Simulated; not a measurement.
# SrTaNO₂ (I4/mcm, No. 140, 10 atoms in the cell; start mp-552454)

Calculation: LDA (plane waves, PAW).

Numerical settings: plane-wave cutoff 520 eV, 8×8×8 k mesh, Fermi–Dirac smearing 0.01 eV, scalar-relativistic PAW data made under PBE.

Cell (relaxed at this level):

```cif
data_N4O8Sr4Ta4
_chemical_formula_sum 'Sr4 Ta4 N4 O8'
_space_group_name_H-M_alt 'I4/mcm'
_space_group_IT_number 140
_space_group_name_Hall '-I 4 2c'
_cell_length_a 5.53073
_cell_length_b 5.53073
_cell_length_c 8.14583
_cell_angle_alpha 90.000
_cell_angle_beta 90.000
_cell_angle_gamma 90.000
loop_
_atom_site_label
_atom_site_type_symbol
_atom_site_symmetry_multiplicity
_atom_site_Wyckoff_symbol
_atom_site_fract_x
_atom_site_fract_y
_atom_site_fract_z
_atom_site_occupancy
Sr1 Sr 4 b 0.00000 0.50000 0.25000 1
Ta1 Ta 4 c 0.00000 0.00000 0.00000 1
N1 N 4 a 0.00000 0.00000 0.25000 1
O1 O 8 h 0.19505 0.30495 0.00000 1
```
(The calculation used a cell of 10 atoms; values per cell refer to that cell.)

band gap: 0.79 eV

Spin–orbit coupling is not included.

Static lattice: no zero-point or thermal effects.

The anion order is an idealised one: every Ta has its two N atoms opposite each other (trans), along c. In real SrTaO₂N the nitrogens sit mainly next to each other (cis) and are partly disordered, so this gap belongs to the ordered model cell, not to the measured material.

The program is an electronic-structure code.
